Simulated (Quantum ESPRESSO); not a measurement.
**Worked example: self-consistent single point of Se (P3_121, 3 atoms in the cell) in Quantum ESPRESSO**

Computed with PBE, PSlibrary ultrasoft (PBE) pseudopotentials (plane waves; Quantum ESPRESSO).

This input was run:

```fortran
&control
  calculation = 'scf',
  prefix = 'Se',
  outdir = './tmp',
  pseudo_dir = './',
  verbosity = 'high',
  tprnfor = .true.,
  tstress = .true.,
/
&system
  ibrav = 0,
  nat = 3,
  ntyp = 1,
  ecutwfc = 30,
  ecutrho = 180,
  occupations = 'smearing',
  smearing = 'fd',
  degauss = 0.00147,
/
&electrons
  conv_thr = 1.0d-10,
/
ATOMIC_SPECIES
Se    78.9710  Se.pbe-n-rrkjus_psl.1.0.0.UPF
CELL_PARAMETERS angstrom
   4.488152203     0.000000000     0.000000000
  -2.244076102     3.886853824     0.000000000
   0.000000000     0.000000000     4.960378000
ATOMIC_POSITIONS crystal
Se    0.217890000    0.000000000    0.333333333
Se    0.000000000    0.217890000    0.666666667
Se    0.782110000    0.782110000    0.000000000
K_POINTS automatic
5 5 4  0 0 0
```

The program printed (abridged):

```
     Message from routine setup:
     using ibrav=0 with symmetry is DISCOURAGED, use correct ibrav instead
     G-vector sticks info
     --------------------
     sticks:   dense  smooth     PW     G-vecs:    dense   smooth      PW
     Sum         889     595    187                23705    12963    2173

     bravais-lattice index     =            0
     lattice parameter (alat)  =       8.4814  a.u.
     unit-cell volume          =     583.9520 (a.u.)^3
     number of atoms/cell      =            3
     number of atomic types    =            1
     number of electrons       =        18.00
     number of Kohn-Sham states=           13
     kinetic-energy cutoff     =      30.0000  Ry
     charge density cutoff     =     180.0000  Ry
     scf convergence threshold =      1.0E-10
     mixing beta               =       0.7000
     number of iterations used =            8  plain     mixing
     Exchange-correlation= PBE
                           (   1   4   3   4   0   0   0)

     crystal axes: (cart. coord. in units of alat)
               a(1) = (   1.000000   0.000000   0.000000 )
               a(2) = (  -0.500000   0.866025   0.000000 )
               a(3) = (   0.000000   0.000000   1.105216 )

     reciprocal axes: (cart. coord. in units 2 pi/alat)
               b(1) = (  1.000000  0.577350 -0.000000 )
               b(2) = (  0.000000  1.154701  0.000000 )
               b(3) = (  0.000000 -0.000000  0.904800 )

     ./Se.pbe-n-rrkjus_psl.1.0.0.UPF
     Pseudo is Ultrasoft + core correction, Zval =  6.0
     Using radial grid of 1211 points,  4 beta functions with:
     Q(r) pseudized with 0 coefficients

     atomic species   valence    mass     pseudopotential
     Se                6.00    78.97100     Se( 1.00)

      6 Sym. Ops. (no inversion) found ( 4 have fractional translation)

   Cartesian axes

     site n.     atom                  positions (alat units)
         1        Se     tau(   1) = (   0.2178900   0.0000000   0.3684054  )
         2        Se     tau(   2) = (  -0.1089450   0.1886983   0.7368107  )
         3        Se     tau(   3) = (   0.3910550   0.6773271   0.0000000  )

   Crystallographic axes

     site n.     atom                  positions (cryst. coord.)
         1        Se     tau(   1) = (  0.2178900  0.0000000  0.3333333  )
         2        Se     tau(   2) = (  0.0000000  0.2178900  0.6666667  )
         3        Se     tau(   3) = (  0.7821100  0.7821100  0.0000000  )

     number of k points=    17  Fermi-Dirac smearing, width (Ry)=  0.0015
                       cart. coord. in units 2pi/alat
        k(    1) = (   0.0000000   0.0000000   0.0000000), wk =   0.0200000
        k(    2) = (   0.0000000   0.0000000   0.2262001), wk =   0.0400000
        k(    3) = (   0.0000000   0.0000000  -0.4524002), wk =   0.0200000
   [... 14 lines left out ...]

     Dense  grid:    23705 G-vectors     FFT dimensions: (  40,  40,  45)

     Smooth grid:    12963 G-vectors     FFT dimensions: (  30,  30,  36)

     Initial potential from superposition of free atoms

     starting charge      17.9998, renormalised to      18.0000

     Self-consistent Calculation

     iteration #  1     ecut=    30.00 Ry     beta= 0.70
     Davidson diagonalization with overlap

---- Real-time Memory Report at c_bands before calling an iterative solver
            62 MiB given to the printing process from OS
            23 MiB allocation reported by mallinfo(arena+hblkhd)
------------------
     ethr =  1.00E-02,  avg # of iterations =  5.7

     Threshold (ethr) on eigenvalues was too large:
     Diagonalizing with lowered threshold

     Davidson diagonalization with overlap

---- Real-time Memory Report at c_bands before calling an iterative solver
            71 MiB given to the printing process from OS
            39 MiB allocation reported by mallinfo(arena+hblkhd)
------------------
     ethr =  1.73E-04,  avg # of iterations =  3.5

     total energy              =     -62.45296322 Ry
     estimated scf accuracy    <       0.03007018 Ry

     iteration #  2     ecut=    30.00 Ry     beta= 0.70
     Davidson diagonalization with overlap

---- Real-time Memory Report at c_bands before calling an iterative solver
            73 MiB given to the printing process from OS
            40 MiB allocation reported by mallinfo(arena+hblkhd)
------------------
     ethr =  1.67E-04,  avg # of iterations =  1.4

     total energy              =     -62.45452034 Ry
     estimated scf accuracy    <       0.00147023 Ry

     iteration #  3     ecut=    30.00 Ry     beta= 0.70
     Davidson diagonalization with overlap

---- Real-time Memory Report at c_bands before calling an iterative solver
            73 MiB given to the printing process from OS
            41 MiB allocation reported by mallinfo(arena+hblkhd)
------------------
     ethr =  8.17E-06,  avg # of iterations =  5.0

     total energy              =     -62.45466593 Ry
     estimated scf accuracy    <       0.00008320 Ry

   [... 2 blocks of this kind left out ...]

     iteration #  6     ecut=    30.00 Ry     beta= 0.70
     Davidson diagonalization with overlap

---- Real-time Memory Report at c_bands before calling an iterative solver
            74 MiB given to the printing process from OS
            42 MiB allocation reported by mallinfo(arena+hblkhd)
------------------
     ethr =  2.17E-10,  avg # of iterations =  2.0

     total energy              =     -62.45468377 Ry
     estimated scf accuracy    <          5.7E-09 Ry

     iteration #  7     ecut=    30.00 Ry     beta= 0.70
     Davidson diagonalization with overlap

---- Real-time Memory Report at c_bands before calling an iterative solver
            74 MiB given to the printing process from OS
            42 MiB allocation reported by mallinfo(arena+hblkhd)
------------------
     ethr =  3.15E-11,  avg # of iterations =  2.0

     End of self-consistent calculation

          k = 0.0000 0.0000 0.0000 (  1607 PWs)   bands (ev):

   -11.5208  -7.4869  -7.4869   0.2897   0.2897   0.5535   2.1585   2.1585
     3.8184   6.2030   6.2030   6.4789  10.0910

     occupation numbers
     1.0000   1.0000   1.0000   1.0000   1.0000   1.0000   1.0000   1.0000
     1.0000   0.0000   0.0000   0.0000   0.0000

          k = 0.0000 0.0000 0.2262 (  1642 PWs)   bands (ev):

   -11.2293  -9.0678  -6.0145  -0.3051   0.5931   0.6705   2.3279   2.6583
     3.3773   5.7892   5.8235   6.0250  11.1130

     occupation numbers
     1.0000   1.0000   1.0000   1.0000   1.0000   1.0000   1.0000   1.0000
     1.0000   0.0000   0.0000   0.0000   0.0000

   [... 15 blocks of this kind left out ...]

     the Fermi energy is     4.8347 ev

!    total energy              =     -62.45468377 Ry
     estimated scf accuracy    <          5.1E-11 Ry
     smearing contrib. (-TS)   =      -0.00000000 Ry
     internal energy E=F+TS    =     -62.45468377 Ry

     The total energy is F=E-TS. E is the sum of the following terms:
     one-electron contribution =      -0.86494738 Ry
     hartree contribution      =       7.59016193 Ry
     xc contribution           =     -19.16546324 Ry
     ewald contribution        =     -50.01443508 Ry

     convergence has been achieved in   7 iterations

     Forces acting on atoms (cartesian axes, Ry/au):

     atom    1 type  1   force =     0.01907468    0.00000000    0.00000000
     atom    2 type  1   force =    -0.00953734    0.01651916    0.00000000
     atom    3 type  1   force =    -0.00953734   -0.01651916    0.00000000

     Total force =     0.033038     Total SCF correction =     0.000011

          total   stress  (Ry/bohr**3)                   (kbar)     P=       22.68
   0.00011804   0.00000000   0.00000000           17.36        0.00        0.00
   0.00000000   0.00011804   0.00000000            0.00       17.36        0.00
  -0.00000000  -0.00000000   0.00022644           -0.00       -0.00       33.31

   JOB DONE.
```

The run converged in 7 iterations.

The starting cell comes from a database of computed structures (which also holds hypothetical and non-ambient phases and stackings), without a prior relaxation at this level. Its lattice was rescaled by a random factor within 2.5 % of one.
